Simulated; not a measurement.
A geometry from early in the relaxation of the (10-13) surface of hcp Cd in its 1x1 cell, outermost plane spacing 0.26 Å in the ideal cut.

```yaml
crystal:
  lattice:
    - [3.03503, 0.00000, 0.00000]
    - [-1.51751, 9.73708, 0.00000]
    - [0.00000, 0.00000, 26.00000]
  atoms:
    - { symbol: Cd, position: [0.27481, 0.54962, 0.31713] }
    - { symbol: Cd, position: [0.50659, 0.01318, 0.32701] }
    - { symbol: Cd, position: [0.66551, 0.33102, 0.37644] }
    - { symbol: Cd, position: [0.89729, 0.79458, 0.38632] }
    - { symbol: Cd, position: [0.05621, 0.11242, 0.43575] }
    - { symbol: Cd, position: [0.28799, 0.57598, 0.44563] }
    - { symbol: Cd, position: [0.44691, 0.89382, 0.49506] }
    - { symbol: Cd, position: [0.67869, 0.35738, 0.50494] }
    - { symbol: Cd, position: [0.83761, 0.67522, 0.55437] }
    - { symbol: Cd, position: [0.06939, 0.13878, 0.56425] }
    - { symbol: Cd, position: [0.22831, 0.45662, 0.61368] }
    - { symbol: Cd, position: [0.46009, 0.92018, 0.62356] }
    - { symbol: Cd, position: [0.61901, 0.23801, 0.67299] }
    - { symbol: Cd, position: [0.85079, 0.70158, 0.68287] }
```

Slab: 14 atoms, 9.5 Å thick at the start (thin: gaps and levels are the slab's own); k 13x4x1, smearing 0.1 eV, dipole-corrected; one frame; held to the part of the start's symmetry that mesh and held atoms allow; no spin, no spin-orbit, no U.

Task: Which of the free atoms feel forces over three tenths of the largest in PBE, and what are they?

Result: 

```
atom  Fx (eV/Å)     Fy     Fz
----  ---------  -----  -----
Cd1        0.00   0.18   0.03
Cd14       0.00  -0.18  -0.03
Cd2        0.00   0.16   0.00
Cd4        0.00  -0.12  -0.11
Cd11       0.00   0.12   0.11
Cd13       0.00  -0.16   0.00
Cd6        0.00  -0.04   0.12
Cd9        0.00   0.04  -0.12
Cd3        0.00  -0.04  -0.08
Cd12       0.00   0.04   0.08
```
